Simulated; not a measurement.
Starting geometry of a relaxation of a model of amorphous silicon nitride (Si$_{30}$N$_{40}$), as a machine-learned potential (CHGNet) and a short ab initio anneal left it, thermal displacements included (the thermostat lags, so the frame can be far hotter than the set 300 K). It is a model cell: composition and starting density were chosen by hand, and all elements were melted together.

```yaml
crystal:
  lattice:
    - [9.12290, 0.00000, 0.00000]
    - [0.00000, 9.12290, 0.00000]
    - [0.00000, 0.00000, 9.12290]
  atoms:
    - { symbol: Si, position: [0.74036, 0.67241, 0.85489] }
    - { symbol: Si, position: [0.37280, 0.50140, 0.33425] }
    - { symbol: Si, position: [0.07634, 0.62497, 0.86866] }
    - { symbol: Si, position: [0.44184, 0.23817, 0.58936] }
    - { symbol: Si, position: [0.78615, 0.17392, 0.80667] }
    - { symbol: Si, position: [0.51993, 0.74465, 0.68088] }
    - { symbol: Si, position: [0.67986, 0.67912, 0.43868] }
    - { symbol: Si, position: [0.95082, 0.06704, 0.04714] }
    - { symbol: Si, position: [0.17654, 0.58279, 0.15681] }
    - { symbol: Si, position: [0.56929, 0.43079, 0.79629] }
    - { symbol: Si, position: [0.29321, 0.52748, 0.64286] }
    - { symbol: Si, position: [0.26556, 0.81226, 0.42231] }
    - { symbol: Si, position: [0.93963, 0.91838, 0.80529] }
    - { symbol: Si, position: [0.83789, 0.43207, 0.61262] }
    - { symbol: Si, position: [0.24864, 0.10302, 0.81898] }
    - { symbol: Si, position: [0.37175, 0.29947, 0.04835] }
    - { symbol: Si, position: [0.20228, 0.90533, 0.98595] }
    - { symbol: Si, position: [0.95124, 0.67912, 0.37678] }
    - { symbol: Si, position: [0.87814, 0.22519, 0.30923] }
    - { symbol: Si, position: [0.71183, 0.94364, 0.29220] }
    - { symbol: Si, position: [0.55604, 0.94510, 0.96411] }
    - { symbol: Si, position: [0.06455, 0.34568, 0.84726] }
    - { symbol: Si, position: [0.47343, 0.09810, 0.32295] }
    - { symbol: Si, position: [0.62584, 0.38522, 0.36917] }
    - { symbol: Si, position: [0.86774, 0.49026, 0.10545] }
    - { symbol: Si, position: [0.77897, 0.77253, 0.10532] }
    - { symbol: Si, position: [0.13659, 0.30086, 0.53421] }
    - { symbol: Si, position: [0.13472, 0.01598, 0.31929] }
    - { symbol: Si, position: [0.63708, 0.23685, 0.06092] }
    - { symbol: Si, position: [0.64747, 0.99408, 0.60671] }
    - { symbol: N, position: [0.27883, 0.66671, 0.30985] }
    - { symbol: N, position: [0.36735, 0.99497, 0.94234] }
    - { symbol: N, position: [0.63534, 0.59195, 0.72715] }
    - { symbol: N, position: [0.53052, 0.36805, 0.98562] }
    - { symbol: N, position: [0.94965, 0.20600, 0.92180] }
    - { symbol: N, position: [0.05292, 0.19702, 0.39753] }
    - { symbol: N, position: [0.23103, 0.25589, 0.92671] }
    - { symbol: N, position: [0.12255, 0.00978, 0.13917] }
    - { symbol: N, position: [0.25327, 0.18331, 0.63937] }
    - { symbol: N, position: [0.93465, 0.72250, 0.77764] }
    - { symbol: N, position: [0.33932, 0.72327, 0.60466] }
    - { symbol: N, position: [0.73607, 0.60594, 0.03172] }
    - { symbol: N, position: [0.61319, 0.88369, 0.13225] }
    - { symbol: N, position: [0.61150, 0.82676, 0.53471] }
    - { symbol: N, position: [0.46354, 0.28199, 0.39702] }
    - { symbol: N, position: [0.01800, 0.48174, 0.99085] }
    - { symbol: N, position: [0.83783, 0.60854, 0.53252] }
    - { symbol: N, position: [0.47871, 0.16913, 0.15552] }
    - { symbol: N, position: [0.84989, 0.90387, 0.98530] }
    - { symbol: N, position: [0.11377, 0.96086, 0.82692] }
    - { symbol: N, position: [0.62410, 0.03623, 0.40066] }
    - { symbol: N, position: [0.19187, 0.51159, 0.78706] }
    - { symbol: N, position: [0.00012, 0.35359, 0.66045] }
    - { symbol: N, position: [0.30505, 0.44262, 0.17187] }
    - { symbol: N, position: [0.85192, 0.06321, 0.22216] }
    - { symbol: N, position: [0.82628, 0.01510, 0.68710] }
    - { symbol: N, position: [0.59829, 0.82283, 0.83588] }
    - { symbol: N, position: [0.66476, 0.09845, 0.93551] }
    - { symbol: N, position: [0.30761, 0.97430, 0.37449] }
    - { symbol: N, position: [0.44630, 0.41023, 0.66081] }
    - { symbol: N, position: [0.78122, 0.77007, 0.30733] }
    - { symbol: N, position: [0.54124, 0.11594, 0.69651] }
    - { symbol: N, position: [0.22336, 0.46713, 0.48510] }
    - { symbol: N, position: [0.07657, 0.82454, 0.41166] }
    - { symbol: N, position: [0.14545, 0.72335, 0.02413] }
    - { symbol: N, position: [0.78059, 0.32444, 0.46157] }
    - { symbol: N, position: [0.54519, 0.54045, 0.40879] }
    - { symbol: N, position: [0.98262, 0.58389, 0.23563] }
    - { symbol: N, position: [0.77267, 0.33698, 0.18193] }
    - { symbol: N, position: [0.74128, 0.35816, 0.76927] }
```

Level of theory: PBE, scalar-relativistic without spin-orbit coupling (plane waves to 420 eV, PAW). Sampling: the zone centre alone; Fermi-Dirac width 0.02 eV; no spin polarisation. The cell may change its volume, not its shape.

Bonds are counted up to Si-Si 2.60 Å, Si-N 2.24 Å, N-N 1.70 Å. Two cations that share two anions don't count as bonded, nor two that share one unless they lie closer than Si-Si 2.38 Å.

What does the relaxation do?

The energy falls by 182 meV/atom in 7 steps, and the largest force component goes from 6.94 to 0.016 eV/Å. Self-consistency was reached. The volume changes by +1.3 %, to 769.1 Å³ (the energy change holds a step of up to some meV/atom where a fresh plane-wave basis is taken at the new cell). Stress components of up to 8.3 GPa stay. Mean coordination at one set of cut-offs (metal atoms count anions alone where O, N, F or Cl are present): Si 4.03 to 4.07, N 3.02 to 3.05. A later run seeded with moments lost them.

Which 6 atoms move most, and how (Å, apart from the cell's own change and a common shift)?


| atom | dx | dy | dz |
|---|---|---|---|
| N46 | -0.25 | -0.10 | -0.17 |
| N47 | 0.07 | -0.14 | -0.27 |
| Si20 | 0.01 | 0.22 | -0.20 |
| N67 | 0.15 | 0.00 | -0.24 |
| N49 | 0.26 | -0.02 | 0.09 |
| N58 | 0.01 | 0.24 | 0.11 |
